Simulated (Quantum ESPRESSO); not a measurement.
A zone-centre phonon calculation of RuAl (Pm-3m, 2 atoms in the cell) with Quantum ESPRESSO.

Level of theory: PBE, SSSP 1.1.2 efficiency (PBE) pseudopotentials (plane waves; Quantum ESPRESSO).

```yaml
crystal:
  lattice:
    - [2.97505, 0.00000, 0.00000]
    - [0.00000, 2.97505, 0.00000]
    - [0.00000, 0.00000, 2.97505]
  atoms:
    - { symbol: Al, position: [0.50000, 0.50000, 0.50000] }
    - { symbol: Ru, position: [0.00000, 0.00000, 0.00000] }
```

Reference input (self-consistent single point, DFT, PBE, plane waves, SSSP 1.1.2 efficiency (PBE) pseudopotentials): ecutwfc = 60 Ry; ecutrho = 480 Ry; occupations = smearing; smearing = fermi-dirac; degauss = 0.0073499 Ry; potentials = {Al: Al.pbe-n-kjpaw_psl.1.0.0.UPF, Ru: Ru_ONCV_PBE-1.0.oncvpsp.upf}; K_POINTS = automatic 9 9 9 0 0 0; conv_thr = 1e-11 Ry; mixing_beta = 0.5. This run's input differs from it in these lines:

```diff
@@ -29,3 +29,3 @@
 K_POINTS automatic
-9 9 9  0 0 0
+13 13 13  0 0 0
 CELL_PARAMETERS bohr
```

Step 2 (ph.x):

```fortran
phonons at the zone centre
&inputph
    prefix = 'pwscf'
    outdir = './work'
    tr2_ph = 1.0d-14
    fildyn = 'dyn.G'
/
0.0 0.0 0.0
```

Step 3 (dynmat.x):

```fortran
&input
    fildyn = 'dyn.G'
    asr = 'crystal'
/
```

Output (repeated stretches shortened):

Output of step 1:

```
     Self-consistent Calculation

     iteration #  1     ecut=    60.00 Ry     beta= 0.50

     Threshold (ethr) on eigenvalues was too large:
     Diagonalizing with lowered threshold

     total energy              =    -228.13243094 Ry
     estimated scf accuracy    <       0.05102985 Ry

     iteration #  2     ecut=    60.00 Ry     beta= 0.50

     total energy              =    -228.13925536 Ry
     estimated scf accuracy    <       0.02092342 Ry

     iteration #  3     ecut=    60.00 Ry     beta= 0.50

     total energy              =    -228.14247373 Ry
     estimated scf accuracy    <       0.00201511 Ry

   [... 6 blocks of this kind left out ...]

     iteration # 10     ecut=    60.00 Ry     beta= 0.50

     total energy              =    -228.14267823 Ry
     estimated scf accuracy    <          4.9E-11 Ry

     iteration # 11     ecut=    60.00 Ry     beta= 0.50
     End of self-consistent calculation

     the Fermi energy is    16.6535 ev

!    total energy              =    -228.14267823 Ry
     estimated scf accuracy    <          2.1E-12 Ry
     smearing contrib. (-TS)   =      -0.00352212 Ry
     internal energy E=F+TS    =    -228.13915611 Ry

     convergence has been achieved in  11 iterations

     Forces acting on atoms (cartesian axes, Ry/au):

     atom    1 type  1   force =     0.00000000    0.00000000    0.00000000
     atom    2 type  2   force =     0.00000000    0.00000000    0.00000000

     Total force =     0.000000     Total SCF correction =     0.000000

          total   stress  (Ry/bohr**3)                   (kbar)     P=       60.93
   0.00041419   0.00000000   0.00000000           60.93        0.00        0.00
   0.00000000   0.00041419   0.00000000            0.00       60.93        0.00
   0.00000000   0.00000000   0.00041419            0.00        0.00       60.93

   JOB DONE.
```

Output of step 2:

```
     Reading xml data from directory:

     ./work/pwscf.save/
     file Al.pbe-n-kjpaw_psl.1.0.0.UPF: wavefunction(s)  3S 3P renormalized

     G-vector sticks info
     --------------------
     sticks:   dense  smooth     PW     G-vecs:    dense   smooth      PW
     Sum        1201     593    185                31463    11075    1935

     Reading collected, re-writing distributed wavefunctions in ./work/

     Number and degeneracy of irreps per q-point
       N         xq(1)         xq(2)         xq(3)   N irreps
       1   0.000000000   0.000000000   0.000000000       2
        3   3

     Calculation of q =    0.0000000   0.0000000   0.0000000

     phonons at the zone centre

     bravais-lattice index     =            0
   [... lines left out ...]
     Using radial grid of 1135 points,  6 beta functions with:
     Q(r) pseudized with 0 coefficients

     ./Ru_ONCV_PBE-1.0.oncvpsp.upf
     Pseudo is Norm-conserving, Zval = 16.0
     Using radial grid of 1458 points,  6 beta functions with:

     Mode symmetry, O_h (m-3m)  point group:

     Atomic displacements:
     There are    2 irreducible representations

     Representation     1      3 modes -  To be done

     Representation     2      3 modes -  To be done

     Alpha used in Ewald sum =   2.8000
     Representation #   1 modes #   1   2   3

     Self-consistent Calculation

      iter #   1   av.it.:   8.7
      thresh= 1.000E-02 alpha_mix =  0.700 |ddv_scf|^2 =  6.157E-06

      iter #   2   av.it.:  13.2
      thresh= 2.481E-04 alpha_mix =  0.700 |ddv_scf|^2 =  1.184E-06

   [... 3 blocks of this kind left out ...]

      iter #   6   av.it.:  13.0
      thresh= 3.319E-08 alpha_mix =  0.700 |ddv_scf|^2 =  5.147E-16
     End of self-consistent calculation

     Convergence has been achieved

     Representation #   2 modes #   4   5   6

     Self-consistent Calculation

      iter #   1   av.it.:   4.7
      thresh= 1.000E-02 alpha_mix =  0.700 |ddv_scf|^2 =  1.213E-08

      iter #   2   av.it.:  12.7
      thresh= 1.101E-05 alpha_mix =  0.700 |ddv_scf|^2 =  1.799E-09

   [... 2 blocks of this kind left out ...]

      iter #   5   av.it.:  12.3
      thresh= 8.383E-08 alpha_mix =  0.700 |ddv_scf|^2 =  9.265E-15

     End of self-consistent calculation

     Convergence has been achieved

     Number of q in the star =    1
     List of q in the star:
          1   0.000000000   0.000000000   0.000000000

     Diagonalizing the dynamical matrix

     q = (    0.000000000   0.000000000   0.000000000 )

 **************************************************************************
   [... lines left out ...]
     freq (    3) =       0.490004 [THz] =      16.344771 [cm-1]
     freq (    4) =       9.728392 [THz] =     324.504244 [cm-1]
     freq (    5) =       9.728392 [THz] =     324.504244 [cm-1]
     freq (    6) =       9.728392 [THz] =     324.504244 [cm-1]
 **************************************************************************

     Mode symmetry, O_h (m-3m)  point group:

     freq (   1-   3) =         16.3  [cm-1]   --> T_1u G_15  G_4- I
     freq (   4-   6) =        324.5  [cm-1]   --> T_1u G_15  G_4- I
   JOB DONE.
```

Output of step 3:

```
     diagonalizing the dynamical matrix ...

 q =      0.00000000     0.00000000     0.00000000
 **************************************************************************
     freq (    1) =       0.000000 [THz] =       0.000000 [cm-1]
 ( -0.707107   0.000000     0.000000   0.000000     0.000000   0.000000   )
 ( -0.707107   0.000000     0.000000   0.000000     0.000000   0.000000   )
     freq (    2) =       0.000000 [THz] =       0.000000 [cm-1]
 (  0.000000   0.000000     0.000000   0.000000    -0.707107   0.000000   )
 (  0.000000   0.000000     0.000000   0.000000    -0.707107   0.000000   )
     freq (    3) =       0.000000 [THz] =       0.000002 [cm-1]
 (  0.000000   0.000000    -0.707107   0.000000     0.000000   0.000000   )
 (  0.000000   0.000000    -0.707107   0.000000     0.000000   0.000000   )
     freq (    4) =       9.724087 [THz] =     324.360645 [cm-1]
 (  0.000000   0.000000     0.966165   0.000000     0.000000   0.000000   )
 (  0.000000   0.000000    -0.257926   0.000000     0.000000   0.000000   )
     freq (    5) =       9.724087 [THz] =     324.360645 [cm-1]
 (  0.000000   0.000000     0.000000   0.000000    -0.966165   0.000000   )
 (  0.000000   0.000000
     Polarizability (A^3 units)
     multiply by 1.000000 for Clausius-Mossotti correction
         0.000000    0.000000    0.000000
         0.000000    0.000000    0.000000
         0.000000    0.000000    0.000000

     IR activities are in (D/A)^2/amu units

# mode   [cm-1]    [THz]      IR
    1      0.00    0.0000    0.0000
    2      0.00    0.0000    0.0000
    3      0.00    0.0000    0.0000
    4    324.36    9.7241    0.0000
    5    324.36    9.7241    0.0000
    6    324.36    9.7241    0.0000

   JOB DONE.
```

The run converged in 11 iterations. 

Summary of the result:
* **Free energy E − TS**: -3104.0393 eV
* **Fermi level (on the code's own zero)**: 16.65 eV
* **Pressure**: 6.09 GPa
* **Zone-centre frequencies (cm⁻¹; negative means imaginary)**: 0, 0, 0, 324, 324, 324

The starting cell has typed, rounded lattice constants, without a prior relaxation at this level. Its lattice was rescaled by up to half a per cent. Spin polarisation is off. With a pressure of about 6 GPa the cell is away from its equilibrium volume at this level.
